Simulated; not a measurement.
The reference is Rb in the bcc (W type) structure (space group Im-3m, No. 229; a = 5.671 Å). Axes: x, y, z lie along the cube axes.

The values are results of PBE, without spin-orbit coupling, earlier PAW set, not measurements.

Now apply this change: a free-standing slab of 7 layers (7 atoms, 1 a layer) is cut normal to [110], with 15 Å of vacuum and the in-plane cell held at bulk; forces were under the threshold from the start, so the atoms kept their bulk positions.

Question: What happens to the excess energy per area of both faces?

Answer: The excess energy per area of both faces (slab less bulk energy over the cell's area: twice a surface energy) comes out as 0.16 J/m² (uncertain by up to 0.05 J/m²).

The excess energy carries the mismatch between the slab's and the bulk's meshes. Whether these cells are dynamically stable was not tested. The final runs are not spin-polarised.
